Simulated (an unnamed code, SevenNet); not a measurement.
For BaCd₂P₂ (P-3m1, No. 164; start mp-8279), the machine-learned potential SevenNet-0 (trained on PBE and PBE+U data) gives:

```
Property               Value
-------------------  -------
lattice constant a   4.473 Å
lattice parameter c  7.586 Å
```

Question: What does PBEsol (PAW; the unnamed code) give for the same quantities?

Answer: 
- lattice constant a: 4.368 Å (decreases by 2.3 %)
- lattice parameter c: 7.468 Å (falls by 1.6 %)

Changes are worked out from the printed values.

Unless a cell is named, each level is at its own relaxed cell (SevenNet-0 26.29, PBEsol 24.68 Å³/atom).

Caveats: the relaxation could not lower the start's symmetry, so the cell can be a saddle point above a distorted one (SevenNet-0, PBEsol). The unnamed code's density-functional and Hartree–Fock values are scalar-relativistic unless marked +SOC, with PAW data made under PBE.

A start named mp-… is a Materials Project structure, which can be a computed phase never made.
